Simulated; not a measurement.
The parent structure is ZrO2 in the fluorite structure (space group Fm-3m, No. 225; a = 5.064 Å).

The other end (x = 1) is HfO2 in the fluorite structure (space group Fm-3m, No. 225): 10.69 Å³/atom, gap 3.69 eV; this end may not be an ambient phase.

Method: PBEsol, PAW, 420 eV (scalar-relativistic without spin-orbit coupling).

Before the change:

| Item | Value |
|---|---|
| Band gap | 3.33 eV |

Now apply this change: Hf replaces 66.7 % of the Zr, ordered in a cell of 9 atoms (starting symmetry I4/mmm) and fully relaxed.

Starting cell:

```xyz
9
Lattice="0.0000 -2.5253 -2.5253 0.0000 -2.5253 2.5253 -7.5759 2.5253 0.0000" Properties=species:S:1:pos:R:3 pbc="T T T"
Hf     0.0000     0.0000     0.0000
Zr    -5.0506     0.0000     0.0000
Hf    -2.5253    -2.5253     0.0000
O     -6.3132    -1.2626     1.2626
O     -3.7879    -1.2626    -1.2626
O     -1.2626    -1.2626     1.2626
O     -3.7879    -1.2626     1.2626
O     -1.2626    -1.2626    -1.2626
O     -6.3132    -1.2626    -1.2626
```

### Question
What does the calculation give for the band gap, gap character and mean first-shell distances after the change?

### Answer
The band gap goes up by 0.15 eV to 3.48 eV; the gap character (in this cell's own zone, which can be folded) is indirect, X → Γ; the mean first-shell distances amounts to Zr–O 2.191 Å (end compound 2.193 Å), Hf–O 2.185 Å (end compound 2.184 Å).

Each cell is one ordered arrangement of few atoms, which overstates ordering effects compared with a random alloy. With Hf present, leaving out spin-orbit coupling can change the band edges. Whether these cells are dynamically stable was not tested. This is not the structure that ZrO2 has at room temperature and ambient pressure. This is not the structure that HfO2 has at room temperature and ambient pressure. k-point labels follow each cell's own Brillouin zone.
